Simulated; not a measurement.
Cell of (GaP)1/(GaAs)9 wurtzite (10-10) superlattice on GaP (GaP and GaAs held in this type, which need not be the stable form), relaxed at this level with a, b, angles of the cell held:

```
CELL_PARAMETERS angstrom
      3.88195     0.00000     0.00000
      0.00000     6.39576     0.00000
      0.00000     0.00000    35.67421
ATOMIC_POSITIONS crystal
  Ga 0.00000 0.00932 0.00147
  P  0.00000 0.38026 0.99885
  Ga 0.50000 0.50932 0.02977
  P  0.50000 0.88026 0.03239
  Ga 0.50000 0.99541 0.09581
  As 0.50000 0.37659 0.09485
  Ga 0.00000 0.49767 0.12973
  As 0.00000 0.87725 0.13122
  Ga 0.00000 0.99766 0.19704
  As 0.00000 0.37651 0.19532
  Ga 0.50000 0.49781 0.23016
  As 0.50000 0.87671 0.23204
  Ga 0.50000 0.99787 0.29780
  As 0.50000 0.37681 0.29583
  Ga 0.00000 0.49801 0.33072
  As 0.00000 0.87691 0.33278
  Ga 0.00000 0.99804 0.39853
  As 0.00000 0.37696 0.39643
  Ga 0.50000 0.49809 0.43135
  As 0.50000 0.87700 0.43349
  Ga 0.50000 0.99809 0.49922
  As 0.50000 0.37701 0.49707
  Ga 0.00000 0.49809 0.53201
  As 0.00000 0.87701 0.53417
  Ga 0.00000 0.99809 0.59989
  As 0.00000 0.37700 0.59775
  Ga 0.50000 0.49804 0.63271
  As 0.50000 0.87696 0.63481
  Ga 0.50000 0.99801 0.70052
  As 0.50000 0.37691 0.69846
  Ga 0.00000 0.49787 0.73344
  As 0.00000 0.87681 0.73541
  Ga 0.00000 0.99781 0.80108
  As 0.00000 0.37671 0.79920
  Ga 0.50000 0.49766 0.83420
  As 0.50000 0.87651 0.83592
  Ga 0.50000 0.99767 0.90151
  As 0.50000 0.37725 0.90002
  Ga 0.00000 0.49541 0.93543
  As 0.00000 0.87659 0.93639
```

Method: PBE (plane waves to 420 eV, PAW). Scalar-relativistic, without spin–orbit coupling. Its k-point mesh 8×5×1, Fermi–Dirac width 0.01 eV.

Q: Give the plane-averaged electrostatic potential energy of an electron along the normal (the smooth PAW potential), about its mean over the cell.

A: 
```
z (Å) | V (eV)
    0.000 | # -4.43
    0.595 |  -4.78
    1.189 | ## -4.18
    1.784 | ##################### 1.25
    2.378 | ############################## 3.73
    2.973 | ################# 0.08
    3.567 | ############# -1.20
    4.162 | ###### -2.99
    4.757 | ############### -0.43
    5.351 | ###################### 1.56
    6.094 | ############################ 3.16
    6.689 | ################ -0.13
    7.283 | ########## -1.85
    7.878 | ######### -2.36
    8.473 | ################ -0.24
    9.067 | ########################## 2.56
    9.662 | ############################ 3.30
   10.256 | ################# -0.07
   10.851 | ########### -1.73
   11.445 | ######## -2.51
   12.040 | ################ -0.27
   12.635 | ######################### 2.37
   13.229 | ############################# 3.44
   13.824 | ################# -0.01
   14.418 | ########### -1.61
   15.013 | ####### -2.66
   15.607 | ################ -0.31
   16.202 | ######################### 2.18
   16.797 | ############################# 3.57
   17.391 | ################# 0.04
   18.134 | ######### -2.35
   18.729 | ########## -1.89
   19.324 | ################ -0.11
   19.918 | ############################ 3.13
   20.513 | ########################### 2.76
   21.107 | ################ -0.19
   21.702 | ######### -2.20
   22.296 | ########## -2.03
   22.891 | ################ -0.15
   23.486 | ########################### 2.96
   24.080 | ########################### 2.94
   24.675 | ################ -0.16
   25.269 | ########## -2.05
   25.864 | ######### -2.17
   26.458 | ################ -0.20
   27.053 | ########################### 2.79
   27.648 | ############################ 3.11
   28.242 | ################ -0.13
   28.837 | ########## -1.90
   29.431 | ######### -2.31
   30.174 | ################# 0.02
   30.769 | ############################## 3.60
   31.364 | ######################## 2.14
   31.958 | ################ -0.32
   32.553 | ######## -2.59
   33.147 | ########### -1.53
   33.742 | ################ -0.10
   34.336 | ############################# 3.39
   34.931 | ######################## 2.06
   35.526 | ### -3.84
```
